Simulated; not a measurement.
Subject: the energy of one form of Si2H2O over another. The value is E(A) − E(B), in meV per atom.

A: Si2H2O (P-31m), 15 atoms in the cell; this is a structure built by hand that this text hasn't matched to a measured one, k-point mesh 6×6×6 on the run's own vectors.
```yaml
crystal:
  lattice:
    - [0.00000, 0.00000, 4.97944]
    - [7.63726, 0.00000, 0.00000]
    - [-3.81863, 6.61406, 0.00000]
  atoms:
    - { symbol: Si, position: [0.08174, 0.29122, 0.00000] }
    - { symbol: H, position: [0.38233, 0.28101, 0.00000] }
    - { symbol: O, position: [0.00000, 0.50000, 0.00000] }
    - { symbol: Si, position: [0.91826, 0.29122, 0.29122] }
    - { symbol: H, position: [0.61767, 0.28101, 0.28101] }
    - { symbol: O, position: [0.00000, 0.50000, 0.50000] }
    - { symbol: Si, position: [0.08174, 0.00000, 0.29122] }
    - { symbol: H, position: [0.38233, 0.00000, 0.28101] }
    - { symbol: O, position: [0.00000, 0.00000, 0.50000] }
    - { symbol: Si, position: [0.91826, 0.70878, 0.00000] }
    - { symbol: H, position: [0.61767, 0.71899, 0.00000] }
    - { symbol: Si, position: [0.08174, 0.70878, 0.70878] }
    - { symbol: H, position: [0.38233, 0.71899, 0.71899] }
    - { symbol: Si, position: [0.91826, 0.00000, 0.70878] }
    - { symbol: H, position: [0.61767, 0.00000, 0.71899] }
```

B: Si2H2O (P1), 5 atoms in the cell; this is a structure built by hand that this text hasn't matched to a measured one, k-point mesh 10×10×6 on the run's own vectors.
```xyz
5
Lattice="3.8640 -0.0044 -0.0256 -1.9359 3.3531 -0.0046 -0.0457 -0.0358 5.7619" Properties=species:S:1:pos:R:3 pbc="T T T"
Si     0.0661    -0.0688    -0.0606
Si     0.0177     2.1282     4.9478
O      1.8978     3.2248     1.5894
H     -1.2370     3.6650     2.0867
H      0.0477     2.1444     3.4478
```

All numbers come from an electronic-structure code, plane waves with PAW, the program's default PAW set, cutoff 420 eV, 500 eV for r2SCAN. The structures are at rest with PBE+D3(BJ); other levels are single points on them. HSE06 runs on coarser k-point meshes, mended by the PBE difference between the two meshes. Neutral cells; Fermi-Dirac smearing of at most 0.05 eV in the solids, energies taken to zero width. The lattices are those relaxed with PBE+D3(BJ), so at other levels the solids can be strained, which adds to the spread. A dispersion term (D3(BJ), or D4 for r2SCAN) was computed beside these levels and is taken off wherever the name lacks it. Nuclei at rest; no vibrational terms. No structure search was made; lower ones may exist. No phonons were computed, so either form may be unstable towards distortions that its symmetry (A) or its small cell (A and B) doesn't allow.

**Question.** Predict the value from PBE+D3(BJ).

**Answer.** -54 meV/atom for A less B, so Si2H2O (P-31m) (A) lies lower.

**Question.** How does the value move with the functional?

**Answer.** 
```json
[
 {"Method": "PBE", "value (meV/atom)": "-68", "less PBE+D3(BJ)": "-14"},
 {"Method": "r2SCAN", "value (meV/atom)": "-89", "less PBE+D3(BJ)": "-35"},
 {"Method": "HSE06", "value (meV/atom)": "-83", "less PBE+D3(BJ)": "-29"}
]
```

The levels span 35 meV/atom, from r2SCAN (-89) to PBE+D3(BJ) (-54).
